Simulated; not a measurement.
The parent structure is SnS₂ in the CdI2 type structure (space group P-3m1, No. 164; layered, stacked along the Cartesian z axis).

```yaml
crystal:
  lattice:
    - [3.66945, 0.00000, 0.00000]
    - [-1.83473, 3.17784, 0.00000]
    - [0.00000, 0.00000, 5.80763]
  atoms:
    - { symbol: Sn, position: [0.00000, 0.00000, 0.00000] }
    - { symbol: S, position: [0.33333, 0.66667, 0.25455] }
    - { symbol: S, position: [0.66667, 0.33333, 0.74545] }
```

Method: PBE-D3(BJ) (plane waves to 420 eV, PAW, no spin-orbit coupling), earlier PAW set.

Before the change:

```
Property            Value
---------------  --------
Band gap          1.27 eV
Volume per atom  22.57 Å³
```

One thing is altered: the layers are restacked (two layers a cell, second shifted by a/√3 one way, start P-3m1; a/√3 is a third of the long diagonal of a hexagonal layer's cell, and shifts in brackets are in units of the in-plane vectors) and relaxed.

Starting cell:

```
CELL_PARAMETERS angstrom
     -1.83473    -3.17784     0.00000
     -1.83473     3.17784     0.00000
      0.00000     0.00000   -11.61526
ATOMIC_POSITIONS crystal
  S  0.66667 0.33333 0.00000
  Sn 0.00000 0.00000 0.87273
  S  0.33333 0.66667 0.74545
  S  0.00000 0.00000 0.50000
  Sn 0.33333 0.66667 0.37273
  S  0.66667 0.33333 0.24545
```

Q: Estimate the effect on the band gap, energy relative to the base, gap character and volume per atom.

A: The band gap drops by 0.10 eV, from 1.27 eV to 1.17 eV; the energy rises by 18 meV/atom; the gap character (in this cell's own zone, which can be folded) comes out as indirect, K–Γ (53 % along) → L; the volume per atom grows by 1.63 Å³ to 24.20 Å³.

Stability against distortions was not tested.

The program is an electronic-structure code.
